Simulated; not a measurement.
Abridged output:

```
Relaxation: its limit of steps is 50 (relax.max_steps)
Pseudopotential: N, paw, valence charge 5
Pseudopotential: V, paw, valence charge 13
Crystal: 2 atoms, lattice volume = 17.111 Å³
Basis set: ecut = 420 eV, 331 PW (Γ), exchange–correlation on 40×40×40 points (8 copies of the dense FFT grid, shifted against one another)
Bands: 13, of which v1, the nominal top of the filled ones, is band 9 counted from 1 (8 counted from 0)
Symmetry: 16 space group operations
k-points: 1063 of 13824
Functional: x = pbesol(κ = 0.804, μ = 0.12345679012345678), c = pbesol(β = 0.046)
SCF iter   1: F=—  HF=-3266.252780 eV  |F-HF|=—  |Δ(HF+E_count)|=         —  Δρ=6.74e-2  dr2=8.47e-1  ethr=3.10e-3  ⟨swp⟩=4.4  Hψ=147502  notcnv=0
SCF iter   2: F=—  HF=-3266.190951 eV  |F-HF|=—  |Δ(HF+E_count)|=   6.18e-2  Δρ=4.66e-2  dr2=4.30e-1  ethr=3.10e-3  ⟨swp⟩=2.0  Hψ=29895  notcnv=0  defer=48
SCF 1 converged in 8 iterations: F = -3266.118372 eV  dr2 = 1.91e-12
relax step   1: F+E_penalty+E_count = -3266.11837209 eV  Δ(F+E_penalty+E_count) = +0.000e0 eV  max|allowed force component| = 2.603e-29 eV/Å  Δτ_max = 0.0000 Å  (8 SCF iters, accepted)
SCF converged after 8 iterations
Free energy (F): -3266.118372 eV
Internal energy: -3266.065528 eV  (E = F + TS)
E sigma→0 (E₀):  -3266.091950 eV
Entropy (-TS):   -0.052844 eV (-26.422 meV/atom)
Fermi energy:    18.847806 eV
--- Forces (eV/Å), atoms counted from 1 ---
  atom   1  N     -0.00000000     0.00000000     0.00000000
  atom   2  V      0.00000000     0.00000000    -0.00000000
--- Stress (GPa, compression-positive) ---
       -1.910528       0.000000       0.000000
        0.000000      -1.910528      -0.000000
        0.000000      -0.000000      -7.414291
  P = ⅓ Tr σ = -3.7451 GPa (-37.451 kbar)
--- Relaxed structure (1 steps of the walk, 1 accepted, 0 SCFs on fresh bases) ---
  atoms:
    - { symbol: N, position: [0.0, 0.0, 0.0] }
    - { symbol: V, position: [0.5, 0.5, 0.5] }
```

Question: What was computed, and what are the main results?

Answer: VN, 2 atoms in the cell, with PBEsol, without spin-orbit coupling, earlier PAW set. The last SCF converged to F = -3266.118372 eV, or -1633.0592 eV per atom, at a pressure of -3.75 GPa. The total energy compares only with runs of the same code, potentials and settings.

The cells carry an imposed strain or load. No phonon test of stability was made. All final runs are without spin polarisation. The cell was made from VN in the rock salt structure (space group Fm-3m, No. 225) by this change: uniaxial strain ε_zz = +1.16 %.

Keys are those of the program.
